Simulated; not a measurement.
```yaml
crystal:
  lattice:
    - [3.09191, 0.00000, 0.00000]
    - [-1.54595, 2.67767, 0.00000]
    - [0.00000, 0.00000, 15.21308]
  atoms:
    - { symbol: Si, position: [0.33333, 0.66667, 0.00197] }
    - { symbol: C, position: [0.33333, 0.66667, 0.12313] }
    - { symbol: Si, position: [0.66667, 0.33333, 0.16846] }
    - { symbol: C, position: [0.66667, 0.33333, 0.29062] }
    - { symbol: Si, position: [0.33333, 0.66667, 0.33565] }
    - { symbol: C, position: [0.33333, 0.66667, 0.45781] }
    - { symbol: Si, position: [0.66667, 0.33333, 0.50343] }
    - { symbol: C, position: [0.66667, 0.33333, 0.62350] }
    - { symbol: Al, position: [0.33333, 0.66667, 0.66353] }
    - { symbol: N, position: [0.33333, 0.66667, 0.79891] }
    - { symbol: Al, position: [0.66667, 0.33333, 0.82387] }
    - { symbol: N, position: [0.66667, 0.33333, 0.96238] }
```

Computed with PBE (plane waves to 420 eV, PAW). Spin–orbit coupling is left out; PBE gaps are too small against experiment. Its k-point mesh 9×9×2, Fermi–Dirac width 0.01 eV.

### Question
This cell holds two materials in layers. Name them, and give its gap.

### Answer
A (0001) superlattice of 4 layers of SiC and 2 of AlN (both in the wurtzite type), in-plane lattice that of SiC; the cell holds Si4C4Al2N2 (SiC held in this type, which need not be the stable form). Both interfaces are ideally abrupt, one with Al–C bonds (short of electrons) and one with Si–N bonds (with electrons to spare). The closed gap belongs to this unmixed arrangement; interfaces with mixed atoms can balance the charge and may keep a gap.
| Item | Result |
|---|---|
| strain of bulk AlN held on this lattice, in plane and along the normal | -1.22 %, then +0.65 % |
| PBE gap of the superlattice over the mesh and listed points off it | closed, bands overlapping by 1.0 eV |
